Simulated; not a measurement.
Take MoSi$_{2}$ (space group I4/mmm, No. 139; relaxed with 0.1 eV smearing) as the base.

```
MoSi2
1.0
   -1.60843     1.60843     3.93738
    1.60843    -1.60843     3.93738
    1.60843     1.60843    -3.93738
Mo Si
1 2
Cartesian
  0.00000   0.00000   0.00000
  0.00000   0.00000   2.63863
  0.00000   0.00000   5.23613
```

Cartesian axes are those of the cell as printed.

The values are results of Kohn–Sham DFT with the PBE functional, run with PAW and 420 eV plane waves, no SOC, earlier PAW set, not measurements.

Perturbation: uniaxial strain ε_xx = +2.38 %, all other strain components held at zero, atoms relaxed at fixed cell.

Question: Predict the stress tensor and what it implies for the stiffness.

Answer: Stress of the strained cell less that of the base (GPa, compression positive):
```
   -8.7     0.0     0.0
    0.0    -2.4     0.0
    0.0     0.0    -1.9
```

Then −Δσ_ii/ε with ε = 0.0238 gives secant stiffness values (nonlinear terms included at this strain): C11 ≈ 365 GPa, C12 ≈ 102 GPa and C13 ≈ 81 GPa.

As a check, the harmonic strain energy −½ V₀ Δσ:ε is 8.8 meV/atom; the computed energy rise is 9.0 meV/atom.

No phonon test of stability was made. The final runs are not spin-polarised.
